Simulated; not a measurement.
**A computed series for Cs: response to strain**

Consider Cs in the bcc (W type) structure (space group Im-3m, No. 229; a = 6.1612 Å; relaxed with 0.1 eV smearing). Axes: x, y, z lie along the cube axes.

Strains are applied to the cell and any free atomic positions relax.

Method: PBE/PAW, spin-orbit coupling left out.

Notes on the quantities. energy relative to the base: free energy F.

| change | volume per atom | energy relative to the base |
|---|---|---|
| base | 116.94 Å³ | 0 meV/atom |
| tensor shear ε_xy = +0.29 % | 116.94 Å³ | 0.0 meV/atom |
| tensor shear ε_xy = +1.14 % | 116.93 Å³ | +0.3 meV/atom |
| tensor shear ε_xy = +2.00 % | 116.90 Å³ | +0.9 meV/atom |
| tensor shear ε_xy = +1.71 % | 116.91 Å³ | (withheld) |
| tensor shear ε_xy = +1.43 % | 116.92 Å³ | +0.4 meV/atom |
| tensor shear ε_xy = +0.86 % | 116.93 Å³ | +0.2 meV/atom |
| tensor shear ε_xy = +0.57 % | 116.94 Å³ | +0.1 meV/atom |

Task: Complete the table.

Result: 
- tensor shear ε_xy = +1.71 %, energy relative to the base: +0.6 meV/atom

Whether these cells are dynamically stable was not tested. The final runs are not spin-polarised.
